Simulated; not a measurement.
**A computed series for Ni: response to strain**

Take Ni in the fcc (Cu type) structure (space group Fm-3m, No. 225; a = 3.521 Å; ferromagnetic; relaxed with 0.1 eV smearing) as the base. Axes: x, y, z lie along the cube axes.

Strains are applied to the cell and any free atomic positions relax; under biaxial strain the out-of-plane vector relaxes too; under stress the whole cell relaxes.

Calculations: plane-wave PAW DFT at the PBE level (unnamed code 420 eV), scalar-relativistic without spin-orbit coupling.

Notes on the quantities. energy relative to the base: free energy F; pressure: mean of the normal stresses, compression positive.

| variant | energy relative to the base | volume per atom | pressure |
|---|---|---|---|
| base | 0 meV/atom | 10.91 Å³ | 0.0 GPa |
| biaxial strain +2.50 %, plane normal [001], relaxed out of plane | +9.4 meV/atom | 11.12 Å³ | -3.4 GPa |
| biaxial strain +2.61 %, plane normal [001], relaxed out of plane | [?] | 11.13 Å³ | -3.6 GPa |
| biaxial strain −0.80 %, plane normal [110], relaxed out of plane | +1.7 meV/atom | [?] | 2.1 GPa |
| biaxial strain +0.93 %, plane normal [111], relaxed out of plane | +2.4 meV/atom | 11.05 Å³ | -2.4 GPa |
| uniaxial strain ε_zz = −0.48 % | +0.2 meV/atom | 10.86 Å³ | 1.0 GPa |
| uniaxial stress, 2 GPa compression along z | +0.9 meV/atom | 10.87 Å³ | – |
| tensor shear ε_xy = −0.93 % | +1.5 meV/atom | 10.91 Å³ | 0.1 GPa |
| tensor shear ε_xz = −0.16 % | 0.0 meV/atom | 10.91 Å³ | 0.0 GPa |
| uniaxial stress, 5 GPa tension along z | +5.0 meV/atom | 11.01 Å³ | – |

Task: Complete the table.

Result: 
- biaxial strain +2.61 %, plane normal [001], relaxed out of plane, energy relative to the base: +10 meV/atom
- biaxial strain −0.80 %, plane normal [110], relaxed out of plane, volume per atom: 10.80 Å³

The magnetic state is the one reached from the starting moments; the real material's order can differ, and small cells can't hold many antiferromagnetic ones. Beyond what the load breaks, stability against distortions was not tested.
